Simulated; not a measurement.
**The (110) surface of cubic HfO2 (a high-symmetry phase, unstable at 0 K and held by its symmetry) in its 1x1 cell (cut with top plane Hf + 2 O, bottom plane Hf + 2 O), outermost plane spacing 1.80 Å in the ideal cut**

Computed with HSE06, at the PBE geometry (plane waves to 420 eV, PAW).

Model: 21-atom slab, Hf7O14, 10.8 Å thick at the start, 4x3x1 mesh, Fermi-Dirac 0.025 eV, dipole correction, single point; on the structure that PBE left under its start's symmetry; no spin, no spin-orbit, no U.

The surface energy (mean of both faces) is 1.55 J/m² and the ionisation potential (bulk valence edge below the top vacuum level) is 6.44 eV. The electron affinity (the ionisation potential less the bulk band gap) is 1.10 eV and the cost comes out as roughly 16 core-minutes.
